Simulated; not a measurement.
## Pressure series in B

Consider B (space group R-3m, No. 166; a = 4.8763 Å, c = 12.4993 Å (hexagonal axes)).

Cell and atoms are relaxed at each pressure.

Computed with PBEsol (plane waves to 420 eV, PAW, no spin-orbit coupling).

Notes on the quantities. band gap: an upper bound: an edge found on the path is not a true extremum; the base alone.

```
change            band gap  shortest interatomic distance     density
----------------  --------  -----------------------------  ----------
base               1.34 eV                       166.7 pm  2.51 g/cm³
pressure 1.5 GPa   1.30 eV                       166.3 pm  2.53 g/cm³
pressure 3 GPa     1.27 eV                            [?]         [?]
pressure 5 GPa     1.22 eV                       165.4 pm  2.57 g/cm³
pressure 7.5 GPa   1.17 eV                       164.9 pm  2.59 g/cm³
pressure 10 GPa    1.12 eV                       164.3 pm  2.62 g/cm³
```

Question: Complete the table.

Answer: 
- pressure 3 GPa, shortest interatomic distance: 165.9 pm
- pressure 3 GPa, density: 2.54 g/cm³

Load acts through the strain it causes; cell and atoms are relaxed under it. No phonon test of stability was made. Competing high-pressure phases were not computed.

The program is an electronic-structure code.
